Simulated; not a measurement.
Substrate model: Si(100) 2x1 dimer surface, one row of 4 dimers, 5 layers, bottom layer H-capped and fixed, every top atom capped by H; cell 7.7 x 15.3 Å; two neighbouring H replaced by SH; about 5 Å thick over the host's atoms, 24 atoms held; the lower dihydride is canted and the layers over it are shifted sideways by a few tenths of an Å, alike in all states. Computed with PBE-D3(BJ) (plane waves to 420 eV, PAW). Sampling: 2x1x1 k points. The slab states were run without spin polarisation. No spin-orbit coupling. Results hold for this slab, coverage and mesh. No zero-point or entropy terms are included.

Step: the surface fragment of SnMe4 exchanges a second ligand with a neighbouring S-H group, starting from the surface left by an earlier step (SnMe4 exchanges a ligand with a surface S-H group and alkane forms), after CH4 has left. Start, atoms near the reaction:

```
atom    x (Å)  y (Å)   z (Å)
------  -----  -----  ------
Si(32)  1.673  8.324   7.612
S(62)   5.059  8.744   9.488
S(64)   1.070  8.376   9.682
H(65)   7.383  8.411   9.442
Sn(a0)  4.360  7.512  11.525
C(a5)   3.342  9.038  12.666
H(a6)   2.938  8.606  13.591
H(a7)   4.047  9.839  12.913
H(a8)   2.522  9.440  12.061
C(a9)   6.293  7.040  12.378
H(a10)  6.158  6.552  13.351
H(a11)  6.838  6.370  11.704
H(a12)  6.871  7.961  12.511
C(a13)  3.161  5.746  11.230
H(a14)  2.553  5.607  12.133
H(a15)  2.492  5.882  10.376
H(a16)  3.802  4.874  11.074
```

An image on its path:

| atom | x (Å) | y (Å) | z (Å) |
|---|---|---|---|
| Si(32) | 1.916 | 8.335 | 7.776 |
| S(62) | 5.611 | 8.645 | 9.105 |
| S(64) | 1.829 | 8.469 | 9.933 |
| H(65) | 7.297 | 7.298 | 10.931 |
| Sn(a0) | 4.164 | 7.890 | 10.867 |
| C(a5) | 4.715 | 9.030 | 12.633 |
| H(a6) | 4.832 | 8.374 | 13.505 |
| H(a7) | 5.654 | 9.569 | 12.454 |
| H(a8) | 3.911 | 9.746 | 12.811 |
| C(a9) | 7.456 | 6.594 | 11.756 |
| H(a10) | 6.540 | 6.343 | 12.302 |
| H(a11) | 7.884 | 5.682 | 11.327 |
| H(a12) | 8.169 | 7.056 | 12.446 |
| C(a13) | 3.873 | 5.793 | 11.255 |
| H(a14) | 3.600 | 5.697 | 12.312 |
| H(a15) | 3.030 | 5.516 | 10.619 |
| H(a16) | 4.737 | 5.164 | 11.027 |

### Question
Which atoms feel the largest forces, and does the image come before the top or after it?

### Answer
```
atom       Fx     Fy  Fz (eV/Å)
------  -----  -----  ---------
Sn(a0)  -0.51   0.13      -0.11
H(65)   -0.21  -0.09       0.14
S(64)    0.21   0.11       0.01
```
The image lies after the top, -0.39 eV over the start.

Here SnMe4 is tetramethyltin.
